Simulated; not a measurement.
Functionals compared on NH2 on the 1x1 (110) surface of zinc-blende GaAs (cut with top plane As + Ga), one in a 2x1 cell, started at the site 'top Ga', in the program (plane waves, PAW). The structure was relaxed with PBE; the other rows are single points on it, each with its references at the same level. Cutoff 420 eV (500 eV for r2SCAN). The points keep PBE's geometry, so the relaxation of a polaron and the settling of charge on one site are left out. HSE06 used the coarser mesh 2x3x1.

Model: 23-atom slab, 8.6 Å thick at the start under the adsorbate (thin: gaps and levels are the slab's own), 3x4x1 mesh, Fermi-Dirac 0.01 eV, dipole correction, 8 atoms held, the rest relaxed; held to the start's symmetry, so lower structures may exist; spin-polarised, ending with about 0.7 μB a cell, a value that depends on the mesh; orders that need a larger cell were not tried, no spin-orbit, no U, no dispersion correction. The slab shows no gap on its mesh. These notes are the PBE run's. r2SCAN: The program's check for a lower electronic state was not made. HSE06: The program's check for a lower electronic state was not made. Adsorption energies are against NH3(g) − ½ H2(g). A negative adsorption energy means that the adsorbate is more stable on the surface than in its reference.

| functional | adsorption energy (eV) |
|---|---|
| PBE | 0.87 |
| RPBE | 1.00 |
| r2SCAN | 0.80 |
| HSE06 | [?] |

**Question.** What belongs in the gaps?

**Answer.** 
- HSE06, adsorption energy (eV): 1.17

The program is a quantum-chemistry and plane-wave code.
